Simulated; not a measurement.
# A computed series for Au: response to strain

Base system: Au in the fcc (Cu type) structure (space group Fm-3m, No. 225; relaxed with 0.1 eV smearing).

```yaml
crystal:
  lattice:
    - [0.00000, 2.07894, 2.07894]
    - [2.07894, 0.00000, 2.07894]
    - [2.07894, 2.07894, 0.00000]
  atoms:
    - { symbol: Au, position: [0.00000, 0.00000, 0.00000] }
```

Cartesian axes are those of the cell as printed.

Strains are applied to the cell and any free atomic positions relax.

Calculations: PBE (PAW; 420 eV plane waves; scalar-relativistic without spin-orbit coupling).

Notes on the quantities. energy relative to the base: free energy F.

| uniaxial strain ε_zz (%) | energy relative to the base (meV/atom) |
|---|---|
| -3 | 8.2 |
| -2.5 | 5.6 |
| -2 | 3.5 |
| -1.5 | 2.0 |
| -1 | ? |
| -0.5 | 0.2 |
| 0 | 0.0 |

Fit ΔE = Aε² + Bε³ (ε in %) to the rows shown and predict the withheld row.

Least squares on the printed values gives A = 0.828 and B = -0.027 meV/atom (largest residual 0.0 meV/atom); this predicts 0.9 meV/atom, and the run gives 0.9 meV/atom, in agreement.

Whether these cells are dynamically stable was not tested.
